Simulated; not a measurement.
Level of theory: PBE (plane waves to 420 eV, PAW).

Planar average of the electrostatic potential across the slab, in eV from the Fermi level, for Ni on the 1x1 (111) surface of fcc Ni, ferromagnetic, one in a 2x2 cell, started at the site 'hollow Ni-Ni-Ni over Ni at depth 2.0 Å':

```
z (Å)  V (eV)
-----  ------
5.38     5.07
5.67     5.07
5.95     5.07
6.23     5.06
6.52     5.06
6.80     5.05
7.08     5.02
7.37     4.97
7.65     4.86
7.93     4.63
8.22     4.16
8.50     3.16
8.78     1.04
9.07    -5.02
9.35   -14.26
9.63   -20.24
9.92   -19.00
10.20  -11.39
10.48   -3.01
10.77   -0.51
11.05   -4.84
11.33  -13.79
11.62  -20.14
11.90  -19.53
12.18  -12.33
12.47   -3.63
12.75   -0.34
13.03   -3.55
13.32  -12.22
13.60  -19.45
13.88  -20.14
14.17  -13.85
14.45   -4.89
14.73   -0.43
15.02   -2.57
15.30  -10.71
15.58  -18.61
15.87  -20.46
16.15  -15.04
16.43   -5.97
16.72   -0.15
17.00    0.07
17.28   -1.27
17.57   -1.89
17.85   -1.05
18.13    0.94
18.42    2.64
18.70    3.24
18.98    3.51
19.27    3.64
19.55    3.70
19.83    3.73
20.12    3.75
20.40    3.76
20.68    3.76
20.97    3.77
21.25    3.77
21.53    3.77
21.82    3.77
```

Slab: 17 atoms, 6.0 Å thick at the start under the adsorbate (thin: gaps and levels are the slab's own); k 7x7x1, smearing 0.1 eV, dipole-corrected; 8 atoms held, the rest relaxed; held to the start's symmetry, so lower structures may exist; spin-polarised, no spin-orbit, no U, no dispersion correction. At the end it is bonded to 3 Ni. In PBE it is, or lies within 0.03 eV of, the lowest of the starts that converged.

Question: The surface cell has an area of 21.45 Å². What dipole along the normal does the step between the two vacuum levels imply?

Answer: the top vacuum level lies 1.30 eV below the bottom one; p = −ε₀ A ΔV (ε₀ = 0.005526 e/(V·Å)) gives 0.15 e·Å a cell.
